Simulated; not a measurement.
# BaNbO2N (P4/mmm, No. 123, 5 atoms in the cell; start mp-1227828)

All values below come from r²SCAN (plane waves, PAW).

Run with plane-wave cutoff 560 eV, 14×14×14 k mesh, Fermi–Dirac smearing 0.05 eV, no spin polarisation, scalar-relativistic PAW data made under PBE.

Cell (relaxed at this level):

```cif
data_BaNNbO2
_chemical_formula_sum 'Ba1 Nb1 N1 O2'
_space_group_name_H-M_alt 'P 1'
_space_group_IT_number 1
_cell_length_a 4.11689
_cell_length_b 4.11689
_cell_length_c 4.09875
_cell_angle_alpha 90.000
_cell_angle_beta 90.000
_cell_angle_gamma 90.000
loop_
_space_group_symop_operation_xyz
  'x, y, z'
loop_
_atom_site_label
_atom_site_type_symbol
_atom_site_fract_x
_atom_site_fract_y
_atom_site_fract_z
_atom_site_occupancy
Ba1 Ba 0.00000 0.00000 0.00000 1
Nb1 Nb 0.50000 0.50000 0.50000 1
N1 N 0.50000 0.50000 0.00000 1
O1 O 0.00000 0.50000 0.50000 1
O2 O 0.50000 0.00000 0.50000 1
```

| Property | Result |
|---|---|
| band gap | 0.24 eV (on the SCF k mesh) |
| bulk modulus B0 | 191 GPa |

Note: the relaxation could not lower the start's symmetry, so the cell can be a saddle point above a distorted one; the bulk modulus is −V dP/dV from two relaxed cells at ±2 % in volume.

Spin–orbit coupling is not included; for band edges of Nb 4d and N 2p character it shifts the gap only slightly.

Computed values are for the static lattice.

It cost around 6 core-minutes (rough) of CPU time.

The start is a Materials Project structure with an idealised anion order: all N sits in straight Nb–N–Nb chains along c. Real BaNbO2N is cubic on average, with O and N sharing the anion sites, so the gap here is that of the ordered model cell.

The program is a code for electronic structure.
